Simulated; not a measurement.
What biaxial strain −2.00 %, plane normal [001], relaxed out of plane does to PtS2

The parent structure is PtS2 in the CdI2 type structure (space group P-3m1, No. 164; a = 3.5595 Å, c = 4.3825 Å; layered; relaxed with 0.1 eV smearing). Axes: x lies along a and z along c of the hexagonal cell.

One thing is altered: biaxial strain −2.00 %, plane normal [001], relaxed out of plane (Cartesian); in-plane vectors clamped, the third vector and the atoms free.

The values are results of PBEsol-D3(BJ) (PAW; 420 eV plane waves; no spin-orbit coupling), not measurements. k-mesh 19×19×13 (Γ-centred); smearing 0.1 eV (Fermi–Dirac).

The volume per atom decreases by 0.26 Å³, from 16.03 Å³ to 15.77 Å³ and the shortest interatomic distance drops by 0.014 Å (2.374 Å → 2.360 Å). The band gap is still zero and the out-of-plane strain comes out as +2.41 %. The mean in-plane stress (compression positive) amounts to +5.9 GPa.

Final structure (turned so that z lies along the plane normal):

```
CELL_PARAMETERS angstrom
      3.48834     0.00000     0.00000
      1.74417     3.02099     0.00000
      0.00000     0.00000     4.48815
ATOMIC_POSITIONS crystal
  Pt 0.00000 0.00000 0.00000
  S  0.33333 0.33333 0.27416
  S  0.66667 0.66667 0.72584
```

Spin-orbit coupling, missing from the scalar runs, can matter with Pt. Whether these cells are dynamically stable was not tested. All final runs are without spin polarisation. Real PtS2 is a semiconductor with a clearly longer c axis: PBEsol-D3(BJ) pulls the layers too close together here, and the zero gap and the strain response belong to that too short spacing.
